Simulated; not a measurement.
For TaO2 (model structure, started from the CdCl2 type, R-3m, No. 166, 3 atoms in the cell), PBE (PAW) gives:

- lattice constant a: 3.045 Å
- lattice parameter c: 16.681 Å
- cohesive energy: 7.09 eV/atom

**Question.** What does r²SCAN (plane waves, PAW) give for the same quantities?

**Answer.** 
- lattice constant a: 3.043 Å (stays essentially unchanged)
- lattice parameter c: 14.273 Å (decreases by 14 %)
- cohesive energy: 7.02 eV/atom (drops by 0.07 eV/atom)

The structure is made of O–Ta–O layers stacked along c, and neither level has a dispersion correction. PBE lacks the van der Waals attraction between layers, so its c is no reliable layer spacing.

The cohesive energy under PBE is against a Ta atom started with five unpaired electrons; the real atom's ground state has three.

Changes are worked out from the printed values.

Unless a cell is named, each level is at its own relaxed cell (PBE 14.89, r²SCAN 12.72 Å³/atom).

Levels without +SOC leave out spin–orbit coupling, which shifts energies and cells of such heavy elements.

The program's density-functional and Hartree–Fock values are scalar-relativistic unless marked +SOC, with PAW data made under PBE.

A model structure was made by putting elements into a prototype or built by hand; it is no filed structure, need not be a known phase, and can be a saddle point held by its symmetry.
